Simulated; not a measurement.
Input:

End structure of a thin layer of composition TiSe2 (3 atoms a cell, 3.1 Å from the lowest to the highest atom), built from the crystal TiSe2 of space group 164, at the in-plane lattice given:

```
CELL_PARAMETERS angstrom
      3.55657     0.00000     0.00000
     -1.77829     3.08008     0.00000
      0.00000     0.00000    20.50000
ATOMIC_POSITIONS crystal
  Se 0.66667 0.33333 0.38971
  Ti 0.00000 0.00000 0.46454
  Se 0.33333 0.66667 0.53936
```

Set-up: 3 atoms; mesh 12x12x1; 0.1 eV smearing; dipole correction on; all atoms relaxed; symmetry of the start imposed; no spin, no spin-orbit, no U.

**Question.** What is the computed work function of the top face (unnamed code with PBE with D3(BJ) dispersion)?

**Answer.** 5.41 eV
